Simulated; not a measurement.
## InSb: biaxial strain −0.96 %, plane normal [111], relaxed out of plane

Base system: InSb in the zinc blende structure (space group F-43m, No. 216; a = 6.635 Å). Axes: x, y, z lie along the cube axes.

The change: compressive biaxial strain of 0.96 % in the plane normal to [111], as in epitaxy on a mismatched substrate; the out-of-plane cell vector and the atoms relax.

Level of theory: PBE, PAW, cutoff 420 eV, spin-orbit coupling left out. Settings: 12×12×12 k-points, 0.05 eV Fermi–Dirac smearing.

The volume per atom decreases by 0.50 Å³ to 36.01 Å³ and the space group becomes R3m (No. 160) (base: F-43m (No. 216)). The energy goes up by 1.7 meV/atom and the pressure (mean of the normal stresses, compression positive) goes from zero to 0.5 GPa. The band gap is still zero and the out-of-plane strain is +0.56 % (rough). The mean in-plane stress (compression positive) amounts to +0.8 GPa (rough).

Cost of the whole job for the changed cell (relaxation, final SCF and bands): very roughly 2.3 core-minutes.

Without a gap, meshes like the base's 12×12×12 leave anisotropic stresses uncertain by several tenths of a GPa, and small strain energies with them. With Sb present, leaving out spin-orbit coupling can change the band edges. Stability against distortions was not tested. All final runs are without spin polarisation. A zero or small gap of InSb can be the functional's error rather than a property of the material.
